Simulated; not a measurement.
LiF: energy against volume

LiF (rock salt, Fm-3m, 8.415 Å³/atom at rest, cube axes along x, y and z) under an equal strain ε along all three axes. PBE in a plane-wave DFT program (PAW, default set), 420 eV, 14×14×14 Γ-centred mesh, Fermi-Dirac smearing 0.05 eV; ions are relaxed within the symmetry of each cell.

Here V stands for volume and E for E less E0.

| volume (Å³/atom) | E less E0 (meV/atom) | pressure (GPa) |
|---|---|---|
| 7.920 | 6.79 | 4.62 |
| 8.042 | 3.76 | 3.35 |
| 8.165 | 1.63 | 2.16 |
| 8.289 | 0.42 | 1.04 |
| 8.415 | 0.00 | 0.00 |
| 8.542 | 0.38 | -0.98 |
| 8.670 | 1.55 | -1.89 |
| 8.799 | 3.41 | -2.74 |
| 8.930 | 5.96 | -3.53 |
| 9.195 | ? | ? |

Fit E of the 9 rows that show it with the third-order Birch-Murnaghan form, a cubic in V^(-2/3). With u = V^(-2/3) - 0.242, the rows have u = 0.009681, 0.007129, 0.004621, 0.002155, -0.000289, -0.002690, -0.005052, -0.007373, -0.009673. Least squares gives E = 0.007 + 38.63·u + 68032·u² + 38678·u³. Residuals (row less fit): -0.002, 0.006, -0.012, 0.013, -0.002, -0.015, 0.007, 0.005, -0.004; standard error 0.012 (degrees of freedom: 5). Its minimum lies at u = -0.000284, so V0 = (0.241716)^(-3/2) = 8.415. There d²E/du² = 136000 and d³E/du³ = 232100, so B0 = (4/9) × 8.415^(-7/3) × 136000 × 0.160218 = 67.2 GPa (the last factor turns the table's units into GPa).

Problem. Estimate the missing E (V = 9.195); what did the run itself give?

Solution. u = -0.014159, so E = 0.007 + 38.63 × (-0.014159) + 68032 × (-0.014159)² + 38678 × (-0.014159)³ = 12.989 meV/atom. The calculation gives 13.04 meV/atom, 0.051 meV/atom above the prediction (0.4 % of the range of E, this row included). The row lies outside the fitted rows, so this is an extrapolation. From the scatter of the fitted rows alone, a prediction at this place has a standard error of 0.047 meV/atom, so the miss is 1.1 times that.

Other structures, which can take over under pressure, weren't tried. Rows are the converged runs of the series near zero and its far end; series whose fitted rows scatter by over a few per cent of the range, as at a crossing or softening among them, aren't shown in this form.
